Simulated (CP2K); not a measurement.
Band structure of MoSi2 (P1, 3 atoms in the cell).

```xyz
3
Lattice="4.5341 0.0000 0.0000 2.2615 3.9298 0.0000 -3.3978 -1.9649 2.2698" Properties=species:S:1:pos:R:3 pbc="T T T"
Si     4.4707     2.6305     0.0128
Si     2.2496     1.3137     0.0643
Mo     0.0752    -0.0144    -0.0771
```

Method of the run: PBE, GPW, DZVP-MOLOPT-SR-GTH basis, GTH-PBE potentials (GTH_POTENTIALS) run with CP2K.

Settings: CUTOFF = 500 Ry; REL_CUTOFF = 50 Ry; SMEAR/METHOD = FERMI_DIRAC; ELECTRONIC_TEMPERATURE = 1160.45 K; KPOINTS/SCHEME = MONKHORST-PACK 5 5 7; XC_FUNCTIONAL = PBE; Si/BASIS_SET = DZVP-MOLOPT-SR-GTH-q4; Si/POTENTIAL = GTH-PBE-q4; Mo/BASIS_SET = DZVP-MOLOPT-SR-GTH-q14; Mo/POTENTIAL = GTH-PBE-q14; METHOD = GPW; EPS_DEFAULT = 1e-11; EXTRAPOLATION = USE_GUESS; NGRIDS = 5.

The starting cell has typed, rounded lattice constants, without a prior relaxation at this level. Its atoms were displaced at random from the sites of space group no. 139. Spin polarisation is off. Values carry the incompleteness of an atom-centred basis.

Levels in eV from the Fermi level, bands 8 to 13:
```csv
point,8,9,10,11,12,13
Γ,-3.09,-2.63,-2.53,0.27,2.93,3.39
X,-5.23,-4.42,-3.02,-1.26,2.27,2.65
Y,-4.48,-3.83,-2.89,-1.83,1.77,2.02
S,-2.90,-2.36,-2.28,-0.42,1.54,2.80
Z,-2.25,-0.79,-0.70,-0.35,-0.19,0.56
S1,-2.90,-2.36,-2.28,-0.42,1.54,2.80
N,-4.54,-2.61,-2.48,-0.54,2.21,2.98
P,-6.07,-2.78,-2.10,-2.07,0.30,2.27
Y1,-4.49,-3.84,-2.88,-1.83,1.76,2.04
```

Bands cross the Fermi level along this path, so the cell is metallic at this level.

Higher empty bands are left out: an atom-centred basis made for the valence describes them poorly.
